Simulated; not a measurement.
## Re: stress against strain

Re (hcp, P6_3/mmc, 14.957 Å³/atom at rest, c along z) under a strain ε along a direction in the basal plane (axis x), the other axes held. PBE in a plane-wave DFT program (PAW, default set), 420 eV, 24×24×13 Γ-centred mesh, Fermi-Dirac smearing 0.10 eV; ions are relaxed within the symmetry of each cell. Stress is positive for a compressed cell.

Here s stands for strain and y for stress xx.

```
strain (%)  stress xx (GPa)
----------  ---------------
-3.00                     ?
-1.50                  9.65
-1.00                  6.27
-0.50                  3.06
0.00                   0.00
0.50                  -2.91
1.00                  -5.68
1.50                  -8.30
```

Fit y of the 7 rows that show it with a straight line. Means: s 0, y 0.299. About the means, the sum of products is -41.860 and the sum of squares of s is 7.0000; the slope is their ratio. Least squares gives y = 0.299 - 5.9800·s. Residuals (row less fit): 0.381, -0.009, -0.229, -0.299, -0.219, 0.001, 0.371; standard error 0.307 (degrees of freedom: 5). The slope gives the elastic constant C11 = 598 ± 12 GPa.

Q: Predict the withheld y at s = -3.00 from the fit, and compare with the calculation.

A: y = 0.299 - 5.9800 × (-3.0) = 18.239 GPa. The calculation gives 20.76 GPa, 2.521 GPa above the prediction (8.7 % of the range of y in the table). The row lies outside the fitted rows, so this is an extrapolation. From the scatter of the fitted rows alone, a prediction at this place has a standard error of 0.479 GPa, so the miss is 5.3 times that.

One order more, fitted to all 13 runs of the series, follows each within 0.05, so the miss is the next term of a smooth law. In a metal these values are sensitive to mesh and smearing; energies are taken to zero smearing, stresses follow the free energy. Rows are the converged runs of the series near zero and its far end; series whose fitted rows scatter by over a few per cent of the range, as at a crossing or softening among them, aren't shown in this form. Most that stay on the fit to the last digits aren't either.
